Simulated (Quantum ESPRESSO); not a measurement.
Quantum ESPRESSO 7.5, DFT, PBE, plane waves, SSSP 1.1.2 efficiency PBE: MoS2 sheet, 1x1, atoms displaced, 3 atoms. Basis and mesh were picked for this test and aren't claimed converged.

| Item | Value |
|---|---|
| cell | 3.16, 3.16, 13.13 Å; 90, 90, 120° |
| distance to the nearest atom | 2.36 to 2.43 Å |
| task | scf |
| k mesh | 10×10×1 |
| ecutwfc | 45 Ry |
| ecutrho | 360 Ry |
| occupations | fixed |
| conv_thr | 3e-09 Ry |
| tprnfor | true |
| tstress | false |
| k-point pools (-nk) | 8 |
| diagonalization | david (default) |
| k-points computed | 52 |
| bands | 13 |
| electrons | 26 |
| G-vectors of the density | 88169 |
| FFT grid | 40×40×150 |

Settings of this run: mixing_mode = plain, mixing_beta = 0.7, mixing_ndim = 2; 8 ranks.

```tsv
SCF iteration	band solver's avg # of iterations (first pass)	estimated scf accuracy (Ry)
1	2.0	0.11977399
2	5.5	0.41618869
3	5.9	0.03847051
4	4.5	0.03214695
5	2.6	0.00189589
6	6.1	0.00774704
7	3.8	0.00147022
8	1.2	0.00106073
9	4.4	0.00041063
10	5.7	0.00070079
11	2.8	0.00009898
12	6.9	0.00191198
13	5.9	0.00003295
14	6.1	0.00016904
15	4.3	0.00002177
16	2.1	0.00000893
17	5.0	0.00000566
18	1.0	0.00000425
19	2.5	0.00000035
20	6.2	0.00000240
21	4.2	0.00000049
22	1.5	0.00000027
23	4.7	0.00000008
24	1.4	0.00000005
25	2.9	8.2E-09
26	6.4	0.00000009
27	5.5	4.2E-09
28	1.9	1.8E-09
```

It converged after 28 SCF iterations.

**Question.** The cycle is slow. Which setting should be changed?

**Answer.** One answer among several that fit: mixing_ndim = 16 (15 SCF iterations), all else kept. The other changes of this size gave: mixing_ndim = 4 (16); mixing_ndim = 8 (default) (18). The first change moves the result by: energy equal as printed, forces (largest component) 0.47 meV/Å. Counts are of single runs.
